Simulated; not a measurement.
BaSi2 under a change: strain tensor (xx, yy, zz, yz, xz, xy) = (−1.36, −0.06, −0.43, +0.27, −0.85, +0.03) %

Start from BaSi2 (space group P-3m1, No. 164; a = 4.0374 Å, c = 5.1948 Å; a cell from a computed database, its experimental status unchecked; relaxed with 0.1 eV smearing). Axes: x lies along a and z along c of the hexagonal cell.

One thing is altered: the symmetric strain tensor [-0.0136 0.0003 -0.0084; 0.0003 -0.0006 0.0027; -0.0084 0.0027 -0.0043]; the atoms relax in the strained cell.

The values are results of PBEsol (PAW; 420 eV plane waves; scalar-relativistic without spin-orbit coupling), not measurements. Γ-centred 17×17×11 mesh, Fermi–Dirac width 0.1 eV.

The volume per atom decreases by 0.45 Å³, from 24.44 Å³ to 23.99 Å³ and the space group becomes P-1 (No. 2) (base: P-3m1 (No. 164)). The shortest interatomic distance decreases by 0.0275 Å, from 2.409 Å to 2.381 Å and the energy increases by 3.9 meV/atom. The pressure (mean of the normal stresses, compression positive) goes from zero to 1.2 GPa and the band gap remains zero. The stress (xx, yy, zz, yz, xz, xy; compression positive) is (2.1, 0.7, 0.9, -0.6, 1.0, -0.4) GPa.

No phonon test of stability was made. All final runs are without spin polarisation.
